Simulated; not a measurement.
Take a 12-atom supercell of SnS$_{2}$ in the rutile structure (space group P4_2/mnm, No. 136; a hypothetical phase, not in the database extracts checked) at its relaxed geometry as the base.

```yaml
crystal:
  lattice:
    - [6.07061, 0.00000, -3.78764]
    - [0.00000, 6.07061, -3.78764]
    - [0.00000, 6.07061, 3.78764]
  atoms:
    - { symbol: Sn, position: [0.00000, 0.00000, 0.00000] }
    - { symbol: Sn, position: [0.00000, 0.50000, 0.50000] }
    - { symbol: Sn, position: [0.50000, 0.75000, 0.75000] }
    - { symbol: Sn, position: [0.50000, 0.25000, 0.25000] }
    - { symbol: S, position: [0.30673, 0.00000, 0.30673] }
    - { symbol: S, position: [0.30673, 0.50000, 0.80673] }
    - { symbol: S, position: [0.80673, 0.44327, 0.75000] }
    - { symbol: S, position: [0.80673, 0.94327, 0.25000] }
    - { symbol: S, position: [0.19327, 0.05673, 0.75000] }
    - { symbol: S, position: [0.19327, 0.55673, 0.25000] }
    - { symbol: S, position: [0.69327, 0.00000, 0.69327] }
    - { symbol: S, position: [0.69327, 0.50000, 0.19327] }
```

All numbers come from DFT with PBEsol, PAW potentials and a 420 eV plane-wave cutoff, spin-orbit coupling left out.

One neutral defect a cell, atoms relaxed at fixed cell.

One change was made to it. Results:

```csv
quantity,base,after
pressure,-0.1 GPa,-4.9 GPa
largest displacement of a host atom from its site in the perfect cell,–,0.19 Å
```

### Question
Name the change that was made.
A. Sn interstitial (started 2.20 Å from the nearest host atom), symmetric start
B. Sn interstitial (started 2.29 Å from the nearest host atom)
C. Sn vacancy
D. Se on a S site

### Answer
C, Sn vacancy. For comparison, the pressure in the other runs: Sn interstitial (started 2.29 Å from the nearest host atom) gives 2.9 GPa; Sn interstitial (started 2.20 Å from the nearest host atom), symmetric start gives 7.2 GPa; Cu on a Sn site gives -4.1 GPa; Se on a S site gives -7.5 kbar.

In so small a cell the defect repeats every few ångströms: this is an ordered compound, not a dilute defect. A case with no gap was solved on a k-mesh chosen for an insulator, which is coarse for it. Defects with a symmetric start kept the site's symmetry and may sit on a saddle; the others started slightly shaken. The base was held in the full rutile symmetry. In the shaken run with Se on a S site, Sn atoms move about 0.2 Å off their sites, which suggests that the host itself is unstable to distortion. The pressures of the shaken runs can therefore include the host's own distortion, not the defect's size alone. The final runs are not spin-polarised.
